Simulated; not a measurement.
Adsorption energy and surface dipole of H on the 1x1 (111) surface of fcc Ir, one in a 2x1 cell, started at the site 'bridge Ir-Ir (span 2.7 Å)', worked from the runs' numbers; total energies count from the potentials' own zero.

All values below come from PBE (plane waves to 420 eV, PAW).

Set-up: 9 atoms, 6.6 Å thick at the start under the adsorbate (thin: gaps and levels are the slab's own); mesh 6x12x1; 0.1 eV smearing; dipole correction on; 4 atoms held, the rest relaxed; held to the start's symmetry, so lower structures may exist; no spin, no spin-orbit, no U, no dispersion correction. At the end it is bonded to 2 Ir. In PBE this state lies 0.05 eV over the lowest of the starts that converged ('top Ir').

```tsv
quantity	value
slab with the adsorbate	-95495.062 eV
clean slab, same cell and mesh	-95478.847 eV
reference, ½ H2(g)	-15.872 eV
area of the cell	12.98 Å²
change of the step from the bottom to the top vacuum level	-0.301 eV
```

Question: What is the adsorption energy against this reference?

Answer: E(slab + adsorbate) − E(slab) − E(reference) = -0.34 eV, so in this state the adsorbate is more stable than in the reference, at a coverage of 7.71 a nm².

Question: What dipole does adsorption add to the slab along the outward normal (Helmholtz relation, ε₀ = 0.005526 e/(V·Å))?

Answer: p = −ε₀·A·ΔV = 0.022 e·Å = 0.10 D; its positive end points to the vacuum, which lowers the vacuum level.
